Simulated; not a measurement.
Results of r²SCAN+SOC (plane waves, PAW) for RuIn₃ (P4₂/mnm, No. 136, 16 atoms in the cell; start mp-607450).

Numerical settings: plane-wave cutoff 560 eV, 6×6×6 k mesh, Fermi–Dirac smearing 0.01 eV, PAW data made under PBE.

Cell (relaxed with PBEsol):

```cif
data_In12Ru4
_chemical_formula_sum 'In12 Ru4'
_space_group_name_H-M_alt 'P42/mnm'
_space_group_IT_number 136
_space_group_name_Hall '-P 4n 2n'
_cell_length_a 6.98319
_cell_length_b 6.98319
_cell_length_c 7.23340
_cell_angle_alpha 90.000
_cell_angle_beta 90.000
_cell_angle_gamma 90.000
loop_
_atom_site_label
_atom_site_type_symbol
_atom_site_symmetry_multiplicity
_atom_site_Wyckoff_symbol
_atom_site_fract_x
_atom_site_fract_y
_atom_site_fract_z
_atom_site_occupancy
In1 In 8 j 0.15625 0.15625 0.26265 1
In2 In 4 c 0.00000 0.50000 0.00000 1
Ru1 Ru 4 f 0.34610 0.34610 0.00000 1
```

### Question
Give the computed band gap, smallest direct gap on the k points sampled and Γ–Γ gap.

### Answer

band gap: 0.32 eV (indirect)
smallest direct gap on the k points sampled: 0.78 eV
Γ–Γ gap: 1.05 eV

Note: cell and atoms aren't relaxed at this level (largest force component 0.10 eV/Å, pressure 1.8 GPa).

Computing time: around 3 core-hours (rough).

A start named mp-… is a Materials Project structure, which need not be a measured phase.
